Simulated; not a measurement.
# SiO2, response to strain

Consider SiO$_{2}$ (space group P4_12_12, No. 92).

```
CELL_PARAMETERS angstrom
      4.98033     0.00000     0.00000
      0.00000     4.98033     0.00000
      0.00000     0.00000     6.91835
ATOMIC_POSITIONS crystal
  Si 0.30233 0.30233 0.00000
  Si 0.80233 0.19767 0.75000
  Si 0.19767 0.80233 0.25000
  Si 0.69767 0.69767 0.50000
  O  0.23822 0.10903 0.18131
  O  0.73822 0.39097 0.56869
  O  0.26178 0.60903 0.06869
  O  0.76178 0.89097 0.68131
  O  0.89097 0.76178 0.31869
  O  0.39097 0.73822 0.43131
  O  0.60903 0.26178 0.93131
  O  0.10903 0.23822 0.81869
```

Cartesian axes are those of the cell as printed.

Strains are applied to the cell and any free atomic positions relax; under biaxial strain the out-of-plane vector relaxes too.

Calculations: plane-wave PAW DFT at the r2SCAN level (unnamed code 500 eV), no spin-orbit coupling.

Notes on the quantities. pressure: mean of the normal stresses, compression positive.

| change | band gap | pressure | volume per atom |
|---|---|---|---|
| base | 6.35 eV | 0.00 GPa | 14.30 Å³ |
| biaxial strain −3.90 %, plane normal [001], relaxed out of plane | 6.56 eV | 1.88 GPa | 13.07 Å³ |
| biaxial strain +1.86 %, plane normal [001], relaxed out of plane | 6.23 eV | -0.66 GPa | 14.96 Å³ |
| isotropic strain −4.83 % | 6.66 eV | 3.38 GPa | 12.33 Å³ |
| isotropic strain −1.43 % | 6.44 eV | 0.74 GPa | 13.70 Å³ |
| uniaxial strain ε_xx = −0.51 % | 6.36 eV | 0.09 GPa | 14.23 Å³ |
| tensor shear ε_xz = +1.97 % | 6.30 eV | -0.05 GPa | 14.29 Å³ |
| tensor shear ε_xy = +0.40 % | 6.35 eV | 0.02 GPa | 14.30 Å³ |

Whether these cells are dynamically stable was not tested.
